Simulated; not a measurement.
Subject: the energy of configuration A over configuration B. The value is E(A) − E(B).

Cell A: a stack of composition C13H20IrN19Si24 on the in-plane vectors of Ir (fcc, Fm-3m) (111), but not a cut of that crystal, 77 atoms, rectangular cell of 8.21 × 9.48 Å (77.9 Å²), symmetry P1 within 0.02 Å, 11.5 Å thick under 15 Å of vacuum, so it may be strained; planes from bottom to top: CH4N2Si2 | Si2HN3 | N | C12H14IrN13Si20 | H, its two faces unlike (dipole correction applied); a model cell; spin state with PBE: run without spin, k-point mesh 5×4×1.
```yaml
crystal:
  lattice:
    - [8.21323, 0.00000, 0.00000]
    - [0.00000, 9.48382, 0.00000]
    - [0.00000, 0.00000, 26.17625]
  atoms:
    - { symbol: N, position: [0.66310, 0.18749, 0.41682] }
    - { symbol: C, position: [0.58625, 0.72065, 0.55998] }
    - { symbol: C, position: [0.98460, 0.33085, 0.42336] }
    - { symbol: C, position: [0.86684, 0.23601, 0.52996] }
    - { symbol: N, position: [0.40813, 0.66439, 0.39403] }
    - { symbol: N, position: [0.49676, 0.24037, 0.54602] }
    - { symbol: N, position: [0.43467, 0.47857, 0.57585] }
    - { symbol: N, position: [0.85379, 0.25349, 0.32924] }
    - { symbol: C, position: [0.48805, 0.20253, 0.31078] }
    - { symbol: C, position: [0.64394, 0.50481, 0.47629] }
    - { symbol: N, position: [0.87438, 0.54778, 0.56615] }
    - { symbol: N, position: [0.18296, 0.37266, 0.32515] }
    - { symbol: C, position: [0.92052, 0.02302, 0.44864] }
    - { symbol: N, position: [0.22486, 0.88200, 0.45102] }
    - { symbol: C, position: [0.36186, 0.39742, 0.45319] }
    - { symbol: C, position: [0.04696, 0.93377, 0.55341] }
    - { symbol: N, position: [0.19741, 0.17278, 0.58934] }
    - { symbol: N, position: [0.37621, 0.96456, 0.54393] }
    - { symbol: N, position: [0.89359, 0.72781, 0.49506] }
    - { symbol: N, position: [0.38875, 0.33191, 0.66425] }
    - { symbol: C, position: [0.72564, 0.97195, 0.55274] }
    - { symbol: N, position: [0.55589, 0.42863, 0.36195] }
    - { symbol: N, position: [0.44649, 0.96324, 0.37452] }
    - { symbol: N, position: [0.10242, 0.43534, 0.51924] }
    - { symbol: N, position: [0.21307, 0.07796, 0.67741] }
    - { symbol: C, position: [0.89348, 0.07021, 0.63708] }
    - { symbol: N, position: [0.16703, 0.11556, 0.37345] }
    - { symbol: C, position: [0.02322, 0.36180, 0.63998] }
    - { symbol: N, position: [0.21293, 0.16152, 0.48254] }
    - { symbol: C, position: [0.22021, 0.69147, 0.54548] }
    - { symbol: N, position: [0.68398, 0.27107, 0.62433] }
    - { symbol: C, position: [0.57742, 0.86978, 0.45758] }
    - { symbol: Si, position: [0.14159, 0.04560, 0.43598] }
    - { symbol: Si, position: [0.10396, 0.01645, 0.61657] }
    - { symbol: Si, position: [0.85450, 0.24686, 0.66278] }
    - { symbol: Si, position: [0.04686, 0.26715, 0.35922] }
    - { symbol: Si, position: [0.33368, 0.07209, 0.33375] }
    - { symbol: Si, position: [0.47988, 0.40743, 0.51443] }
    - { symbol: Si, position: [0.55451, 0.88711, 0.52839] }
    - { symbol: Si, position: [0.49915, 0.33557, 0.60825] }
    - { symbol: Si, position: [0.75233, 0.14437, 0.57912] }
    - { symbol: Si, position: [0.49997, 0.51258, 0.41761] }
    - { symbol: Si, position: [0.96419, 0.38242, 0.56631] }
    - { symbol: Si, position: [0.39459, 0.82698, 0.41838] }
    - { symbol: Si, position: [0.32202, 0.13983, 0.53940] }
    - { symbol: Si, position: [0.73668, 0.62383, 0.52390] }
    - { symbol: Si, position: [0.88888, 0.91391, 0.50729] }
    - { symbol: Si, position: [0.16095, 0.33893, 0.46809] }
    - { symbol: Si, position: [0.84349, 0.20715, 0.45770] }
    - { symbol: Si, position: [0.21947, 0.86468, 0.51904] }
    - { symbol: Si, position: [0.39465, 0.65799, 0.58785] }
    - { symbol: Si, position: [0.39949, 0.39455, 0.30828] }
    - { symbol: Si, position: [0.20984, 0.24699, 0.64927] }
    - { symbol: Si, position: [0.58808, 0.02343, 0.41603] }
    - { symbol: Si, position: [0.03570, 0.60828, 0.52584] }
    - { symbol: Si, position: [0.65391, 0.27013, 0.35389] }
    - { symbol: H, position: [0.74909, 0.44158, 0.46436] }
    - { symbol: H, position: [0.81570, 0.98764, 0.65349] }
    - { symbol: H, position: [0.75783, 0.90485, 0.58490] }
    - { symbol: H, position: [0.93740, 0.43896, 0.41957] }
    - { symbol: H, position: [0.87422, 0.97176, 0.41367] }
    - { symbol: H, position: [0.52753, 0.16057, 0.27356] }
    - { symbol: H, position: [0.42023, 0.29833, 0.44033] }
    - { symbol: H, position: [0.97526, 0.16499, 0.53105] }
    - { symbol: H, position: [0.99769, 0.83985, 0.57330] }
    - { symbol: H, position: [0.67990, 0.79945, 0.44786] }
    - { symbol: H, position: [0.16343, 0.73562, 0.58156] }
    - { symbol: H, position: [0.65454, 0.74855, 0.59460] }
    - { symbol: H, position: [0.02566, 0.46847, 0.65628] }
    - { symbol: H, position: [0.36476, 0.64702, 0.35788] }
    - { symbol: H, position: [0.85403, 0.24110, 0.29046] }
    - { symbol: H, position: [0.12369, 0.45324, 0.30708] }
    - { symbol: H, position: [0.27136, 0.99042, 0.28909] }
    - { symbol: H, position: [0.44825, 0.27590, 0.69190] }
    - { symbol: H, position: [0.16251, 0.05227, 0.71171] }
    - { symbol: H, position: [0.25209, 0.78591, 0.68950] }
    - { symbol: Ir, position: [0.31707, 0.86212, 0.64072] }
```

Cell B: a stack of composition C13H20IrN19Si24 on the in-plane vectors of Ir (fcc, Fm-3m) (111), but not a cut of that crystal, 77 atoms, rectangular cell of 8.21 × 9.48 Å (77.9 Å²), symmetry P1 within 0.02 Å, 11.2 Å thick under 15 Å of vacuum, so it may be strained; planes from bottom to top: CH4N2Si2 | Si2HN3 | N | C5H5N3Si6 | C7H8IrN10Si14 | H2, its two faces unlike (dipole correction applied); a model cell; spin state with PBE: run without spin, k-point mesh 5×4×1.
```
CELL_PARAMETERS angstrom
      8.21323     0.00000     0.00000
      0.00000     9.48382     0.00000
      0.00000     0.00000    26.17625
ATOMIC_POSITIONS crystal
  N  0.66120 0.18978 0.41763
  C  0.58322 0.72545 0.56066
  C  0.97862 0.33660 0.42578
  C  0.86303 0.23489 0.53106
  N  0.40097 0.67008 0.39352
  N  0.50802 0.23266 0.54315
  N  0.43298 0.46517 0.56807
  N  0.85040 0.26142 0.33113
  C  0.48386 0.20590 0.31153
  C  0.64376 0.50917 0.47316
  N  0.80741 0.51783 0.57349
  N  0.17882 0.37835 0.32667
  C  0.91835 0.02233 0.45260
  N  0.22116 0.88853 0.45137
  C  0.35131 0.40329 0.45333
  C  0.05833 0.93491 0.55831
  N  0.19595 0.19511 0.58609
  N  0.37990 0.97660 0.53932
  N  0.89844 0.72621 0.50402
  N  0.37964 0.34551 0.66159
  C  0.72598 0.97068 0.55503
  N  0.54803 0.43145 0.36239
  N  0.44290 0.96859 0.37559
  N  0.08273 0.45511 0.52424
  N  0.20302 0.08048 0.66955
  C  0.88033 0.07822 0.63709
  N  0.16226 0.12133 0.37484
  C  0.00723 0.36049 0.64211
  N  0.20217 0.17418 0.48357
  C  0.24119 0.70633 0.55021
  N  0.67050 0.26672 0.62609
  C  0.57848 0.86957 0.45735
  Si 0.13680 0.05352 0.43752
  Si 0.08531 0.05157 0.61281
  Si 0.83598 0.24862 0.66832
  Si 0.04363 0.27396 0.36143
  Si 0.32863 0.07694 0.33505
  Si 0.49068 0.39641 0.50941
  Si 0.55473 0.89096 0.52830
  Si 0.49415 0.33204 0.60569
  Si 0.74181 0.14536 0.58012
  Si 0.49116 0.51796 0.41716
  Si 0.94933 0.38213 0.56896
  Si 0.39109 0.83180 0.41885
  Si 0.32251 0.14704 0.53714
  Si 0.72932 0.62282 0.52428
  Si 0.89255 0.91428 0.51316
  Si 0.14753 0.35640 0.47278
  Si 0.83944 0.20770 0.45935
  Si 0.22615 0.87217 0.51903
  Si 0.40959 0.63424 0.58455
  Si 0.39480 0.39779 0.30849
  Si 0.20242 0.25907 0.64845
  Si 0.58831 0.02505 0.41643
  Si 0.04257 0.62773 0.54276
  Si 0.64927 0.27401 0.35491
  H  0.75417 0.45801 0.45889
  H  0.82089 0.98332 0.65218
  H  0.75472 0.90229 0.58745
  H  0.92368 0.44097 0.41963
  H  0.87353 0.96473 0.41876
  H  0.52317 0.16220 0.27457
  H  0.38447 0.30394 0.43404
  H  0.97199 0.16573 0.53112
  H  0.00675 0.84142 0.58161
  H  0.67859 0.79775 0.44704
  H  0.21086 0.76516 0.58568
  H  0.66334 0.74496 0.59415
  H  0.01412 0.47110 0.65867
  H  0.35645 0.65394 0.35745
  H  0.85303 0.25320 0.29221
  H  0.11938 0.45826 0.30829
  H  0.26547 0.99446 0.29070
  H  0.44210 0.30257 0.69154
  H  0.15195 0.04933 0.70328
  H  0.38660 0.65082 0.64076
  Ir 0.92314 0.64532 0.62230
```

All numbers come from an electronic-structure code, plane waves with PAW, the program's default PAW set, cutoff 420 eV, 500 eV for r2SCAN. The structures are at rest with PBE, within the held lattices; other levels are single points on them. Neutral cells; Fermi-Dirac smearing of at most 0.10 eV in the solids, energies taken to zero width. The lattices are those relaxed with PBE or held as stated, so at other levels the solids can be strained, which adds to the spread. Larger cells are relaxed on a coarser mesh till forces fall under 0.03 eV/Å, which some starts already meet. A dispersion term (D3(BJ), or D4 for r2SCAN) was computed beside these levels and is taken off wherever the name lacks it. No zero-point or thermal terms. No structure search was made; lower ones may exist. The runs are scalar-relativistic, without spin-orbit coupling. No Hubbard U is applied. Values are for these cell sizes.

Question: What value does r2SCAN give?

Answer: -2.03 eV for A less B, so A lies lower.

Question: List the value at the remaining levels and say how far they part.

Answer: 
```csv
Method,value (eV),less r2SCAN
PBE,-2.02,0.01
```

The levels shown span only 0.01 eV, too little to tell them apart.
